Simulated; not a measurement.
Base system: Sb₂Te₃ in the Bi2Te3 type structure (space group R-3m, No. 166; a = 4.276 Å, c = 29.825 Å (hexagonal axes)).

Modification: a fraction x = 0.5 of the Sb sites is given to Bi, ordered in a cell of 5 atoms (starting symmetry R3m) and fully relaxed.

The other end (x = 1) is Bi$_{2}$Te$_{3}$ (space group R-3m, No. 166): 33.66 Å³/atom, gap 0.26 eV (both with PBE-D3(BJ), without spin-orbit coupling, which changes this gap strongly).

Levels (PAW): PBE-D3(BJ) (420 eV, without spin-orbit coupling); HSE06 (420 eV, no spin-orbit coupling); PBE+SOC (420 eV, noncollinear with spin-orbit coupling).

One geometry, relaxed with PBE-D3(BJ), under each level:

```json
[
 {"level": "PBE-D3(BJ)", "band gap": "0.09 eV"},
 {"level": "HSE06", "band gap": "?"},
 {"level": "PBE+SOC", "band gap": "zero"}
]
```

Q: Give the withheld HSE06 results.

A: 
- HSE06, band gap: 0.39 eV

Single points use the geometry relaxed with PBE-D3(BJ). Differences between runs with and without spin-orbit coupling are approximate. Each cell is one ordered arrangement of few atoms, which overstates ordering effects compared with a random alloy. Spin-orbit coupling, missing from the scalar runs, can matter with Bi, Sb and Te. Stability against distortions was not tested. Gaps under 0.05 eV, about the width of the smearing, are given as zero. A zero or small gap of BiSbTe3, Sb2Te3 and Bi2Te3 can be the functional's error rather than a property of the material.
